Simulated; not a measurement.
# (Zr,Ta)N alloys, rock salt start, 16-atom cells

Cells and atoms relaxed. Order is of the mixed sites (0 as in a random alloy, negative unlike neighbours favoured); cells of high symmetry are ordered arrangements. Cell 3 is one despite its 0.00: its metal sites have only unlike metals in the second shell. Enthalpies are against end members in the rock salt type. TaN need not be stable in the rock salt type, so that mixing against the stable forms can cost more.

The numbers are results of PBE (plane waves to 420 eV, PAW), not measurements. No spin–orbit coupling; the runs are not spin-polarised.

```tsv
site fractions	space group	order in the first shell	volume (Å³/atom)	mixing enthalpy (meV a site of the first mixed sublattice)
(1) Zr 0.250, Ta 0.750	Cmmm	-0.11	11.06	-37
(2) Zr 0.500, Ta 0.500	Imma	-0.17	11.38	-20
(3) Zr 0.500, Ta 0.500	Fd-3m	0.00	11.38	-58
(4) Zr 0.500, Ta 0.500	P4/mmm	-0.33	11.39	18
(5) Zr 0.500, Ta 0.500	Imma	-0.17	11.38	-20
(6) Zr 0.625, Ta 0.375	R-3m	-0.07	11.55	-32
(7) Zr 0.875, Ta 0.125	Fm-3m	-0.14	11.93	-6
```
